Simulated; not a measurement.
Re-slab (3×3) on GaN-ML (√7×√7), started at antiparallel, shifted by (2/3,1/3) (GaN-ML a predicted or substrate-bound sheet, here free; layers strained to one cell); the local minimum reached from a spacing of 2.1 Å, and another start can end elsewhere

Computed with PBE+D3(BJ) (plane waves to 420 eV, PAW). No spin–orbit coupling. Its k-point mesh 5×5×1, Fermi–Dirac width 0.05 eV. A dipole correction is on.

- height difference between the sheet's topmost atom (one N that stands out of the buckled sheet) and the lowest Re atoms = 1.63 Å
- step of the vacuum level across the stack (top less bottom) = +0.40 eV
- interaction energy of the frozen layers = -144.7 meV/Å²
- interaction energy without the D3 term at this geometry = -93.9 meV/Å²
- work functions of the lower and upper faces = 4.45 and 4.85 eV
- estimate of the barrier from a rigid shift of the sheet's edges = withheld, since binding this strong or this close can mix the sheet's bands with the metal's
- work function of the free Re-slab face = 4.89 eV
- electron barrier by the Schottky–Mott rule, from the layers frozen as in the stack = 1.37 eV

```
CELL_PARAMETERS angstrom
      8.48505     0.00000     0.00000
     -4.24252     7.34827     0.00000
      0.00000     0.00000    27.77500
ATOMIC_POSITIONS crystal
  Ga 0.19270 0.23307 0.32611
  Ga 0.33333 0.66667 0.33994
  Ga 0.44859 0.07988 0.34454
  Ga 0.63129 0.55141 0.34454
  Ga 0.76693 0.95962 0.32611
  Ga 0.92012 0.36871 0.34454
  Ga 0.04038 0.80730 0.32611
  N  0.23684 0.04209 0.31280
  N  0.38511 0.47579 0.33410
  N  0.52421 0.90931 0.33410
  N  0.66667 0.33333 0.36471
  N  0.80525 0.76316 0.31280
  N  0.95791 0.19475 0.31280
  N  0.09069 0.61489 0.33410
  Re 0.11791 0.89859 0.42681
  Re 0.10141 0.21931 0.42681
  Re 0.10913 0.56892 0.42332
  Re 0.45979 0.89087 0.42332
  Re 0.44609 0.22423 0.42674
  Re 0.43108 0.54021 0.42332
  Re 0.78069 0.88209 0.42681
  Re 0.77577 0.22185 0.42674
  Re 0.77815 0.55391 0.42674
  Re 0.00000 0.00000 0.50109
  Re 0.00085 0.33750 0.49998
  Re 0.00326 0.66919 0.50034
  Re 0.33665 0.99915 0.49998
  Re 0.33081 0.33407 0.50034
  Re 0.33333 0.66667 0.49870
  Re 0.66593 0.99674 0.50034
  Re 0.66667 0.33333 0.50062
  Re 0.66250 0.66335 0.49998
  Re 0.11111 0.88889 0.58294
  Re 0.11111 0.22222 0.58294
  Re 0.11111 0.55556 0.58292
  Re 0.44444 0.88889 0.58292
  Re 0.44444 0.22222 0.58290
  Re 0.44444 0.55556 0.58292
  Re 0.77778 0.88889 0.58294
  Re 0.77778 0.22222 0.58290
  Re 0.77778 0.55556 0.58290
  Re 0.00000 0.00000 0.65720
  Re 0.00000 0.33333 0.65710
  Re 0.00000 0.66667 0.65709
  Re 0.33333 0.00000 0.65710
  Re 0.33333 0.33333 0.65709
  Re 0.33333 0.66667 0.65705
  Re 0.66667 0.00000 0.65709
  Re 0.66667 0.33333 0.65705
  Re 0.66667 0.66667 0.65710
```
